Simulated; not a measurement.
Take Mg2Ge in the anti-fluorite structure (space group Fm-3m, No. 225; a = 6.364 Å) as the base. Axes: x, y, z lie along the cube axes.

Structures relaxed with PBEsol (PAW, no SOC).

Base:

Simulated powder pattern, Cu Kα1, λ = 1.54056 Å (kinematic, ideal powder, no thermal factors, no anomalous dispersion; the 10 strongest lines at most, above 2 %, up to 2θ = 90°):

```tsv
2θ (°)	I/Imax (%)	hkl
24.20	90	(111)
28.02	4.5	(200)
40.04	100	(220)
47.33	44	(311)
57.91	16	(400)
63.68	18	(331)
72.73	32	(422)
77.94	13	(511)
86.42	9.9	(440)
```

After one change:

Simulated powder pattern, Cu Kα1, λ = 1.54056 Å (kinematic, ideal powder, no thermal factors, no anomalous dispersion; the 10 strongest lines at most, above 2 %, up to 2θ = 90°):

```csv
2θ (°),I/Imax (%)
24.54,100
40.36,75
41.11,36
47.14,17
48.46,31
59.54,12
64.30,13
72.87,12
74.40,23
87.25,7.5
```

Problem. What was done to the base?
A. biaxial strain +1.50 %, plane normal [001], relaxed out of plane
B. biaxial strain −2.00 %, plane normal [001], relaxed out of plane
C. biaxial strain −2.50 %, plane normal [001], relaxed out of plane
D. biaxial strain −1.50 %, plane normal [001], relaxed out of plane

Solution. C, biaxial strain −2.50 %, plane normal [001], relaxed out of plane. Its volume per atom is 20.64 Å³ against 21.48 Å³, and its space group is I4/mmm (No. 139).

No phonon test of stability was made. The final runs are not spin-polarised.
